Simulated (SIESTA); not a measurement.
Worked example: relaxation of cell and atoms of LiI (Fm-3m, 2 atoms in the cell) in SIESTA.

Method of the run: GGA PBE, numerical atomic orbitals TZP, PseudoDojo PBE standard norm-conserving potentials (rewritten from UPF to PSML) run with SIESTA.

The change in words: atoms on their sites; MeshCutoff: 300 Ry → 210 Ry; MD.TypeOfRun: default → CG; MD.Steps: default → 40; MD.MaxForceTol: default → 0.02 eV/Ang; MD.VariableCell: default → true; MD.MaxStressTol: default → 0.05 GPa. Reference geometry:
```xyz
2
Lattice="0.0000 3.0250 3.0250 3.0250 0.0000 3.0250 3.0250 3.0250 0.0000" Properties=species:S:1:pos:R:3 pbc="T T T"
Li     0.0000     0.0000     0.0500
I      3.0250     3.0250     3.0250
```

Reference input (self-consistent single point, DFT, GGA PBE, numerical atomic orbitals TZP, PseudoDojo PBE standard norm-conserving potentials (rewritten from UPF to PSML)): XC.functional = GGA; XC.authors = PBE; potentials = PseudoDojo PBE standard; PAO.BasisSize = TZP; PAO.EnergyShift = 0.01 Ry; MeshCutoff = 300 Ry; kgrid.MonkhorstPack = 6 6 6; OccupationFunction = FD; ElectronicTemperature = 50 meV; PAO.Polarization.NonPerturbative = true; MaxSCFIterations = 150; SCF.Mixer.Method = Pulay. This run's input differs from it in these lines:

```diff
@@ -18,3 +18,3 @@
 %block AtomicCoordinatesAndAtomicSpecies
-    -0.000000000   -0.000000000    0.049998026  1
+     0.000000000    0.000000000    0.000000000  1
      3.025050000    3.025050000    3.025050000  2
@@ -27,3 +27,3 @@
 PAO.Polarization.NonPerturbative true
-MeshCutoff                   300 Ry
+MeshCutoff                   210 Ry
 %block kgrid.MonkhorstPack
@@ -42,2 +42,7 @@
 Diag.ParallelOverK           true
+MD.TypeOfRun                 CG
+MD.Steps                     40
+MD.MaxForceTol               0.02 eV/Ang
+MD.VariableCell              true
+MD.MaxStressTol              0.05 GPa
 WriteForces                  true
```

Output, abridged:

```
        iscf     Eharris(eV)        E_KS(eV)     FreeEng(eV)     dDmax    Ef(eV) dHmax(eV)
   scf:    1     -550.277171     -549.347412     -549.347412  0.908524 -4.065934  0.893670
   scf:    2     -549.398668     -549.374541     -549.374541  0.019057 -4.107540  0.499172
   scf:    3     -549.396426     -549.387897     -549.387897  0.022366 -4.200331  0.151844
   scf:    4     -549.388129     -549.388021     -549.388021  0.008856 -4.318276  0.010313
   scf:    5     -549.388022     -549.388023     -549.388023  0.000699 -4.318292  0.005054
   scf:    6     -549.388026     -549.388025     -549.388025  0.000584 -4.316255  0.000183
   scf:    7     -549.388025     -549.388025     -549.388025  0.000012 -4.316338  0.000070
mix: Pulay -- inversion failed, > SVD [rank/size] 4 / 6
   scf:    8     -549.388025     -549.388025     -549.388025  0.000004 -4.316331  0.000017
SCF Convergence by DM+H criterion
max |DM_out - DM_in|         :     0.0000041631
max |H_out - H_in|      (eV) :     0.0000170057
SCF cycle converged after 8 iterations

Using DM_out to compute the final energy and forces

siesta: E_KS(eV) =             -549.3880

siesta: E_KS - E_eggbox =      -549.3880

siesta: Atomic forces (eV/Ang):
     1   -0.000000   -0.000000   -0.000000
     2    0.000000    0.000000    0.000000
   Tot   -0.000000   -0.000000   -0.000000
   Max    0.000000
   Res    0.000000    sqrt( Sum f_i^2 / 3N )
   Max    0.000000    constrained

Stress tensor Voigt[x,y,z,yz,xz,xy] (kbar):        2.92        2.92        2.92       -0.34       -0.34       -0.34
(Free)E + p*V (eV/cell)     -549.4889
Target enthalpy (eV/cell)     -549.3880

siesta: Stress tensor (static) (eV/Ang**3):
   [... lines left out ...]
siesta: Pressure (static):         -2.91965829  kBar
siesta: Pressure (total):         -2.91965829  kBar
No target stress found, assuming hydrostatic MD.TargetPressure.
Target stress (kBar)
outcell: Cell volume (Ang**3)        :     53.3722
        iscf     Eharris(eV)        E_KS(eV)     FreeEng(eV)     dDmax    Ef(eV) dHmax(eV)
siesta: Pressure (static):          4.28459394  kBar
siesta: Pressure (total):          4.28459394  kBar
outcell: Cell volume (Ang**3)        :     54.5288
        iscf     Eharris(eV)        E_KS(eV)     FreeEng(eV)     dDmax    Ef(eV) dHmax(eV)
   [... lines left out ...]
siesta:    -0.000036   -0.000095   -0.000095
siesta:    -0.000095   -0.000036   -0.000095
siesta:    -0.000095   -0.000095   -0.000036

siesta: Cell volume =         54.528841 Ang**3

siesta: Pressure (static):
siesta:                Solid            Molecule  Units
siesta:           0.00000039          0.00000039  Ry/Bohr**3
siesta:           0.00003621          0.00003621  eV/Ang**3
siesta:           0.05801906          0.05802203  kBar
```

The run converged. 

Summary of the result:
| Quantity | Value |
|---|---|
| Free energy E − TS | -549.3888 eV |
| Top of the valence band (on the code's own zero) | -6.25 eV |
| Gap on the k-point mesh | 4.53 eV |
| Pressure | 0.01 GPa |
| Final cell | a = b = c = 4.259 Å, α = β = γ = 59.92° |
| Final volume per atom | 27.26 Å³ |
| Relaxation steps | 3 |

The starting cell has typed, rounded lattice constants, without a prior relaxation at this level. Its lattice was rescaled by up to half a per cent. Rock salt is cubic, so the angles of its primitive cell should be 60°: the small departure in the final cell is a numerical artefact that the stress tolerance lets through, not a real distortion. Spin-orbit coupling is off. Values carry the incompleteness of an atom-centred basis.
